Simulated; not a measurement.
N on the 1x1 (111) surface of fcc Au (the real clean face reconstructs), one in a 2x2 cell, energies for each (29.9 Å²). Energies are against ½ N2(g), without zero-point or thermal terms; each row is named by its start.

Level of theory: PBE (plane waves to 420 eV, PAW).

### Question
Which site binds most strongly?
A) top Au
B) hollow Au-Au-Au over Au at depth 2.4 Å
C) hollow Au-Au-Au over Au at depth 4.8 Å

### Answer
C, hollow Au-Au-Au over Au at depth 4.8 Å. Adsorption energies: hollow Au-Au-Au over Au at depth 4.8 Å 2.55 eV; hollow Au-Au-Au over Au at depth 2.4 Å 2.85 eV; top Au 4.20 eV.
